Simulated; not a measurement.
Reference: LuSb (Fm-3m), PBEsol, DFPT electron-phonon coupling, linearised Boltzmann equation (plane waves, PAW, scalar-relativistic); geometry: relaxed with this functional, without spin-orbit coupling.

```yaml
crystal:
  lattice:
    - [0.00000, 2.99735, 2.99735]
    - [2.99735, 0.00000, 2.99735]
    - [2.99735, 2.99735, 0.00000]
  atoms:
    - { symbol: Lu, position: [0.00000, 0.00000, 0.00000] }
    - { symbol: Sb, position: [0.50000, 0.50000, 0.50000] }
```

The resistivity at 300 K is 16.9 μΩ·cm.

### Question
Swap Lu for La, keeping the structure type. How do these values move?

### Answer
LaSb (Fm-3m): volume per atom 26.9 to 33.6 Å³; resistivity at 300 K rises (16.9 μΩ·cm to 41 μΩ·cm).

### Question
Swap Sb for P, keeping the structure type. How do these values move?

### Answer
LuP (Fm-3m): volume per atom 26.9 to 20.2 Å³; resistivity at 300 K stays about the same (16.9 μΩ·cm to 14.3 μΩ·cm).

### Question
Swap Lu for Y, keeping the structure type. How do these values move?

### Answer
YSb (Fm-3m): volume per atom 26.9 to 28.6 Å³; resistivity at 300 K stays about the same (16.9 μΩ·cm to 18.4 μΩ·cm).

Moves up to 17 % count as about the same. Semimetals at this level: PBEsol tends to overstate the overlap of their bands, and so the number of carriers, which can make the resistivity too low. Harmonic phonons alone scatter; means over directions. Halving the electron mesh moves these values by up to 11 %; q meshes are mostly untested. Some of the runs warned that the eigensolver left states short of its tolerance. Spin-orbit coupling is left out.

Formula and space group known from diffraction (Crystallography Open Database), not checked to be the room-temperature form: LaSb (Fm-3m), YSb (Fm-3m). Computed structure with no diffraction record at hand here (it may be known, metastable or hypothetical): LuP (Fm-3m), LuSb (Fm-3m). The missing spin-orbit coupling matters most for the antimonides, whose hole bands at the Fermi level are mainly Sb p states, and less for LuP.
